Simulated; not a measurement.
Seebeck coefficient (μV/K, mean over directions) of n-type BP (F-43m) against carrier density, PBEsol, rigid bands. Computed gap 1.11 eV; densities at which minority carriers matter at this gap, or further valleys turn the trend, are left out. Conductivity mass 0.33 mₑ (harmonic mean over directions), N_c = 4.1e19 cm⁻³ at 300 K.

```tsv
electron density	300 K	500 K
1e16 cm⁻³	-929	-995
1e17 cm⁻³	-731	-797
1e18 cm⁻³	-532	-599
3e18 cm⁻³	…	-504
1e19 cm⁻³	-336	…
3e19 cm⁻³	-245	…
1e20 cm⁻³	-154	-211
3e20 cm⁻³	-86	-131
1e21 cm⁻³	-41	-69
```

Problem. Fill in the missing entries.

Solution. 
- 3e18 cm⁻³, 300 K: -438
- 1e19 cm⁻³, 500 K: -401
- 3e19 cm⁻³, 500 K: -308

Rigid bands with a gap fixed in temperature, one relaxation time for all states, no polarons or phonon drag, and whether or not such doping can be reached. Spin-orbit coupling is left out.
